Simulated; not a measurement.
**Fault energy along a straight shift: rock-salt ZrN, (100) plane**

A periodic column of 12 atoms of rock-salt ZrN, 13.8 Å high, is shifted on one (100) plane along ½⟨110⟩ by a part s of the full lattice translation (3.25 Å), which needn't be a system on which this crystal slips. Atoms relax along the normal alone. The height of the cell is held, which stores elastic energy in the column and can raise γ by a tenth or more near the midpoint. γ counts from the perfect crystal, is rounded to 10 mJ/m² and is symmetric about s = 0.5. Two Fourier terms, γ = A·sin²(πs) + B·sin²(2πs), make γ/x = (A + 4B) - 4B·x a line in x = sin²(πs), since sin²(2πs) = 4x(1 - x). All values below come from PBE (plane waves to 420 eV, PAW). All rows share a 13×13×3 k mesh and Fermi-Dirac smearing of 0.1 eV (energies taken to zero smearing), without spin polarisation or spin-orbit coupling. Tilting the cell moves the k points along the normal.

```
s         x  γ/x (J/m²)  γ (mJ/m²)
----  -----  ----------  ---------
0.10  0.095        3.26        310
0.16  0.232        3.19        740
0.22  0.406        3.18       1290
0.28  0.594        3.11       1850
0.34  0.768        3.01       2310
0.50  1.000           ?          ?
```

Fit γ/x of the 5 rows that show it with a straight line. With u = x - 0.42, the rows have u = -0.32500, -0.18800, -0.01400, 0.17400, 0.34800. Means: u -0.0010000, γ/x 3.150. About the means, the sum of products is -0.099370 and the sum of squares of u is 0.29254; the slope is their ratio. Least squares gives γ/x = 3.150 - 0.340·u. Residuals (row less fit): -0.001, -0.024, 0.025, 0.019, -0.022; standard error 0.026 (degrees of freedom: 3). The slope is -4B, so B = 0.09 J/m².

Problem. Predict the withheld γ/x at x = 1.000 from the fit, and compare with the calculation.

Solution. u = 0.58000, so γ/x = 3.150 - 0.340 × 0.58000 = 2.953 J/m². The calculation gives 2.81 J/m², 0.143 J/m² below the prediction (31.8 % of the range of γ/x in the table). The row lies outside the fitted rows, so this is an extrapolation.

A run at s = 0.41 isn't shown. The withheld row is the midpoint of the path, where γ/x = γ = A; a path off this straight line can cost less. Only series are tabulated that rise all the way to the midpoint and whose fitted rows scatter about the line by under 15 % of the table's range (standard error). Where residuals curve, a third Fourier term may be missing.

Each row is one calculation, so residuals can be the form's limits or numerical noise.
